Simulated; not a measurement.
Cell and atoms of amorphous In11Ga11Zn11O47 on bcc Mo (110): The frame is taken from a snapshot of dynamics held at 1035 K (mean kinetic temperature of the stretch 1104 K), run with the CHGNet potential and a short-range wall. O atoms were pushed apart under 1.9 Å during the dynamics, to hinder bonds among them. The film was packed at a set density and make-up, and crystal atoms are held in the hot stages. The stretch lasted under a few ps.

```
CELL_PARAMETERS angstrom
      9.48245     0.00000     0.00000
      0.00000     8.94014     0.00000
      0.00000     0.00000    21.06584
ATOMIC_POSITIONS crystal
  Mo 0.02785 0.99295 0.01430
  Mo 0.14398 0.22309 0.01860
  Mo 0.99962 0.51622 0.01287
  Mo 0.15094 0.76113 0.01298
  Mo 0.36014 0.00578 0.01170
  Mo 0.50006 0.27623 0.02773
  Mo 0.32714 0.46943 0.01412
  Mo 0.48589 0.76960 0.01993
  Mo 0.68775 0.02984 0.02432
  Mo 0.82499 0.24382 0.00881
  Mo 0.67567 0.47196 0.01305
  Mo 0.82345 0.74518 0.01477
  Mo 0.16667 0.00000 0.12034
  Mo 0.00000 0.25000 0.12034
  Mo 0.16667 0.50000 0.12034
  Mo 0.00000 0.75000 0.12034
  Mo 0.50000 0.00000 0.12034
  Mo 0.33333 0.25000 0.12034
  Mo 0.50000 0.50000 0.12034
  Mo 0.33333 0.75000 0.12034
  Mo 0.83333 0.00000 0.12034
  Mo 0.66666 0.25000 0.12034
  Mo 0.83333 0.50000 0.12034
  Mo 0.66666 0.75000 0.12034
  Mo 0.00000 0.00000 0.22644
  Mo 0.16667 0.25000 0.22644
  Mo 0.00000 0.50000 0.22644
  Mo 0.16667 0.75000 0.22644
  Mo 0.33333 0.00000 0.22644
  Mo 0.50000 0.25000 0.22644
  Mo 0.33333 0.50000 0.22644
  Mo 0.50000 0.75000 0.22644
  Mo 0.66666 0.00000 0.22644
  Mo 0.83333 0.25000 0.22644
  Mo 0.66666 0.50000 0.22644
  Mo 0.83333 0.75000 0.22644
  Mo 0.15312 0.99875 0.33765
  Mo 0.00167 0.25710 0.32483
  Mo 0.17238 0.50426 0.33541
  Mo 0.99839 0.77201 0.32587
  Mo 0.49133 0.00867 0.32479
  Mo 0.33847 0.21450 0.33792
  Mo 0.49023 0.53515 0.35184
  Mo 0.32464 0.73818 0.33532
  Mo 0.81703 0.00089 0.32203
  Mo 0.66536 0.29832 0.33525
  Mo 0.83874 0.49334 0.33042
  Mo 0.66711 0.72893 0.32182
  In 0.99816 0.94872 0.44378
  In 0.08566 0.63936 0.74597
  In 0.86924 0.33501 0.48579
  In 0.92004 0.31045 0.66326
  In 0.38762 0.22036 0.86477
  In 0.77161 0.02233 0.57061
  In 0.52034 0.34909 0.49856
  In 0.97175 0.98878 0.71821
  In 0.17062 0.58416 0.45842
  In 0.63866 0.22360 0.74354
  In 0.79051 0.65967 0.85469
  Ga 0.20271 0.61399 0.86861
  Ga 0.92328 0.67629 0.58947
  Ga 0.82669 0.02030 0.87608
  Ga 0.48224 0.09042 0.61187
  Ga 0.25267 0.28830 0.72610
  Ga 0.14273 0.21695 0.55828
  Ga 0.99037 0.30323 0.85231
  Ga 0.17576 0.88800 0.58802
  Ga 0.67269 0.32786 0.87084
  Ga 0.70890 0.82208 0.69785
  Ga 0.31544 0.01256 0.44582
  Zn 0.49114 0.90027 0.84223
  Zn 0.16844 0.97143 0.89489
  Zn 0.27019 0.50682 0.60030
  Zn 0.61790 0.04383 0.43779
  Zn 0.33839 0.97148 0.72049
  Zn 0.67205 0.50652 0.60948
  Zn 0.46858 0.72750 0.63974
  Zn 0.44539 0.72610 0.48513
  Zn 0.45784 0.57949 0.78125
  Zn 0.49899 0.59140 0.92154
  Zn 0.78753 0.69254 0.47382
  O  0.21806 0.69398 0.56321
  O  0.02870 0.53268 0.64976
  O  0.01515 0.08299 0.84582
  O  0.11713 0.40062 0.50914
  O  0.78744 0.53214 0.53487
  O  0.15265 0.02394 0.51678
  O  0.84982 0.81685 0.77089
  O  0.52120 0.77641 0.72752
  O  0.31717 0.02515 0.82124
  O  0.55667 0.69810 0.84731
  O  0.32085 0.23390 0.43835
  O  0.67388 0.26794 0.43566
  O  0.12208 0.18559 0.67126
  O  0.62172 0.69909 0.42162
  O  0.32659 0.24056 0.58066
  O  0.82029 0.11442 0.68628
  O  0.81328 0.33718 0.80607
  O  0.77584 0.92657 0.47558
  O  0.83221 0.83334 0.92367
  O  0.46618 0.92334 0.49133
  O  0.49902 0.54184 0.56539
  O  0.12721 0.77063 0.90884
  O  0.71408 0.38151 0.68471
  O  0.27494 0.64270 0.79077
  O  0.00343 0.56731 0.83529
  O  0.53712 0.38803 0.80517
  O  0.31779 0.48076 0.91484
  O  0.33861 0.44729 0.68953
  O  0.42690 0.16559 0.70844
  O  0.60581 0.89054 0.60927
  O  0.72099 0.51224 0.91789
  O  0.01044 0.36148 0.94369
  O  0.90083 0.51050 0.42271
  O  0.17827 0.31347 0.81168
  O  0.53155 0.28918 0.93150
  O  0.25767 0.11827 0.94461
  O  0.99350 0.88710 0.61790
  O  0.60686 0.17510 0.55855
  O  0.77196 0.69672 0.64464
  O  0.33280 0.94189 0.62630
  O  0.13493 0.84615 0.71668
  O  0.92960 0.23028 0.57136
  O  0.97911 0.73479 0.50168
  O  0.39897 0.53623 0.45819
  O  0.65152 0.03688 0.82488
  O  0.39285 0.85810 0.94576
  O  0.79307 0.19273 0.91748
```

Computed with PBE, scalar-relativistic without spin-orbit coupling (plane waves to 420 eV, PAW). Sampling: a 2×2×1 Γ-centred mesh; Fermi-Dirac width 0.1 eV; no spin polarisation.

**Question.** What static pressure (without the ions' kinetic part) does the frame have on this sampling and cutoff?

**Answer.** 2.50 GPa

**Question.** Give the DFT forces beside those of the CHGNet potential, and the mean absolute difference of the components.

**Answer.** 
```csv
atom,Fx,Fy,Fz,Fx CHGNet,Fy CHGNet,Fz CHGNet
Mo1,-3.18,-0.71,1.83,-2.38,-0.65,1.01
Mo2,1.25,3.10,-1.49,0.51,1.47,0.34
Mo3,-0.16,-0.05,0.96,0.12,-0.33,1.23
Mo4,1.19,-1.85,-0.67,0.68,-1.07,-0.36
Mo5,-0.88,0.98,2.36,-0.15,0.54,3.03
Mo6,-0.05,-2.43,-2.21,-0.13,-1.65,-0.58
Mo7,-0.37,2.53,0.23,-0.96,2.13,0.46
Mo8,1.55,-2.18,1.17,1.54,-1.70,1.31
Mo9,-1.63,-3.03,-0.66,-0.40,-1.76,-0.14
Mo10,2.42,1.54,0.98,1.42,0.23,1.20
Mo11,0.48,3.50,0.61,0.50,2.01,1.00
Mo12,0.41,-0.01,0.36,-0.03,0.69,0.22
Mo13,0.41,-0.44,0.29,0.25,-0.13,0.12
Mo14,-0.43,-0.01,0.45,-0.25,0.15,-0.11
Mo15,-0.15,0.03,-0.63,-0.08,0.03,-0.30
Mo16,-0.34,0.13,0.07,-0.03,-0.06,-0.21
Mo17,0.18,0.33,0.45,0.04,0.07,0.37
Mo18,-0.79,-0.34,1.09,-0.59,-0.12,0.65
Mo19,0.09,0.83,1.00,-0.03,0.58,0.20
Mo20,-0.15,0.04,-0.49,-0.32,-0.26,-0.16
Mo21,0.77,0.17,-0.20,0.50,-0.16,0.01
Mo22,0.34,0.39,1.92,0.59,0.18,0.99
Mo23,0.27,-0.23,-0.53,0.07,0.00,-0.26
Mo24,0.16,-0.16,-0.15,0.06,-0.18,-0.32
Mo25,-0.02,0.34,-0.48,0.17,0.15,0.00
Mo26,0.26,-0.03,0.38,0.20,0.10,0.32
Mo27,0.18,0.17,-0.22,0.34,0.10,0.12
Mo28,0.10,-0.07,0.50,0.10,-0.05,0.20
Mo29,-0.36,-0.12,-0.28,-0.33,-0.19,0.03
Mo30,-0.01,0.71,0.26,0.00,0.35,0.23
Mo31,-0.13,-0.34,0.92,0.11,-0.19,0.70
Mo32,-0.33,-0.74,-0.20,-0.36,-0.18,0.06
Mo33,-0.27,0.13,-0.27,-0.24,0.23,-0.16
Mo34,-0.03,0.59,-0.27,-0.10,0.10,-0.01
Mo35,-0.57,-0.12,-0.93,-0.53,-0.13,-0.10
Mo36,0.37,-0.46,-1.20,0.27,-0.20,-0.47
Mo37,0.66,0.05,-1.36,0.37,0.27,-0.68
Mo38,0.03,-0.77,0.70,0.24,-0.50,0.36
Mo39,-0.23,-0.62,-2.62,-0.24,-0.47,-1.52
Mo40,0.09,-1.72,0.27,0.01,-0.82,0.25
Mo41,0.26,-1.15,-0.15,0.75,-0.95,0.28
Mo42,-0.57,2.50,1.78,-0.72,2.08,1.20
Mo43,-0.29,-0.86,0.82,-0.08,-0.35,0.57
Mo44,-0.50,1.14,-0.50,-0.17,0.95,-0.31
Mo45,0.50,0.50,1.15,0.36,0.51,0.67
Mo46,-0.56,-2.04,0.00,-0.80,-1.58,0.10
Mo47,1.07,1.15,1.61,0.93,0.79,0.66
Mo48,-0.03,1.92,2.78,-0.47,0.68,1.50
In49,-0.72,-0.31,0.72,-0.67,-0.39,-0.17
In50,-1.45,-0.88,-2.03,-1.32,-0.73,-1.70
In51,1.13,0.95,-0.10,1.11,0.70,-0.34
In52,0.89,2.69,0.37,0.99,2.24,0.82
In53,-2.09,1.18,-0.90,-1.98,0.86,-1.35
In54,1.81,-0.65,0.14,1.45,-0.57,0.21
In55,-2.89,0.70,0.70,-2.62,0.55,0.58
In56,2.62,-1.18,0.79,2.19,-0.88,0.84
In57,-1.03,1.08,1.14,-0.84,1.05,0.76
In58,-0.10,-0.56,0.17,0.09,-0.58,0.32
In59,1.50,1.71,-2.13,1.12,1.59,-2.02
Ga60,-0.98,-1.40,0.41,-0.86,-1.41,0.30
Ga61,1.82,-0.17,0.23,1.48,0.00,0.10
Ga62,0.18,-1.65,-1.76,0.20,-1.69,-1.17
Ga63,-3.43,-0.25,0.23,-2.96,-0.34,0.49
Ga64,-0.13,0.26,-0.66,-0.01,0.42,-0.65
Ga65,0.29,0.90,-0.57,0.33,0.92,-0.19
Ga66,0.75,0.43,-0.74,0.66,0.18,-1.28
Ga67,-1.22,-0.92,-0.78,-1.22,-1.07,-0.60
Ga68,0.95,0.85,-0.09,1.06,0.81,-0.67
Ga69,-1.54,1.21,2.90,-1.42,0.88,2.47
Ga70,-0.33,0.66,-0.08,0.05,0.89,-0.53
Zn71,-0.17,0.15,-0.33,-0.01,0.18,-0.36
Zn72,-0.33,-0.06,-2.22,-0.66,0.03,-1.75
Zn73,0.55,-1.01,1.05,0.50,-1.05,1.08
Zn74,0.41,-0.89,-0.36,0.22,-0.39,-0.27
Zn75,-1.14,-1.40,1.05,-1.04,-1.20,1.00
Zn76,-0.42,-0.39,1.37,-0.26,-0.36,1.22
Zn77,-0.58,-0.06,-1.17,-0.55,0.09,-0.92
Zn78,0.95,-1.22,0.46,0.54,-1.00,0.44
Zn79,0.73,-0.30,-1.67,0.94,-0.29,-1.69
Zn80,0.15,-0.05,0.29,0.18,-0.08,0.39
Zn81,-0.25,0.01,-1.23,0.14,0.16,-1.07
O82,0.78,-0.16,-0.79,0.86,-0.21,-0.64
O83,-0.27,0.05,0.37,-0.38,0.15,0.03
O84,-1.83,-0.46,0.28,-1.68,-0.07,0.18
O85,-0.96,-1.47,1.22,-0.91,-1.62,1.00
O86,0.50,-0.85,1.18,0.47,-0.77,1.11
O87,0.21,-0.03,-0.13,0.10,0.11,0.29
O88,-1.07,-0.24,-0.65,-0.87,-0.17,-0.78
O89,0.08,0.13,-0.65,0.11,0.30,-0.59
O90,0.94,-1.17,0.04,1.06,-1.18,-0.07
O91,0.78,0.13,0.44,0.88,0.38,0.44
O92,1.27,-0.61,-1.02,1.18,-1.08,-0.57
O93,0.27,0.09,0.22,0.34,-0.19,0.02
O94,-0.88,0.27,0.95,-0.90,0.25,0.65
O95,-0.37,-0.78,-2.23,-0.54,-0.67,-1.30
O96,1.41,0.34,-0.31,1.47,0.26,-0.57
O97,-2.71,-1.10,0.05,-2.24,-0.71,-0.21
O98,1.01,-0.39,0.75,0.83,-0.55,0.79
O99,0.30,1.35,0.81,-0.02,1.13,0.74
O100,-0.45,0.98,-0.32,-0.39,0.28,-0.64
O101,-0.56,2.37,-0.19,-0.25,2.07,-0.24
O102,-0.62,0.93,1.30,-0.36,0.74,1.40
O103,-0.08,0.19,1.71,-0.16,0.31,1.63
O104,0.20,1.41,-1.65,0.01,1.20,-1.53
O105,0.10,0.47,0.83,-0.39,0.50,0.75
O106,0.07,-0.64,-0.05,0.17,-0.44,0.12
O107,-0.51,-1.48,0.99,-0.51,-1.16,0.95
O108,-0.63,-0.01,-0.05,-0.42,-0.13,-0.29
O109,-0.44,1.47,-0.25,-0.56,1.54,-0.26
O110,1.32,-0.74,-0.39,0.94,-0.91,-0.42
O111,0.07,2.00,1.29,-0.09,1.79,1.02
O112,-0.70,-1.68,0.45,-0.57,-1.26,0.48
O113,0.45,-0.71,0.21,0.38,0.13,-1.29
O114,-0.13,0.07,-2.39,-0.20,0.08,-1.02
O115,0.74,0.07,-0.48,0.79,0.12,-0.39
O116,-0.33,-0.61,-0.50,-0.33,-0.38,-0.68
O117,0.08,1.73,-0.81,0.08,1.98,-1.50
O118,-2.00,0.02,-0.79,-1.89,-0.06,-1.00
O119,0.70,0.98,-0.35,0.67,0.62,-0.27
O120,1.14,-2.78,-1.76,1.27,-2.44,-1.57
O121,2.11,0.02,1.10,2.18,0.31,0.89
O122,1.73,1.16,0.49,1.77,0.82,0.72
O123,0.03,-1.51,-1.14,0.12,-1.31,-0.85
O124,0.67,0.10,0.33,0.61,0.10,0.38
O125,0.33,-1.30,-2.03,-0.41,-1.24,-2.09
O126,0.31,0.80,0.12,0.24,0.83,0.05
O127,0.33,-0.32,-1.52,0.31,-0.35,-3.25
O128,-0.32,0.21,0.73,-0.30,0.71,0.37
```
(forces in eV/Å)
Mean absolute difference 0.266 eV/Å against an r.m.s. DFT component of 1.06 eV/Å.
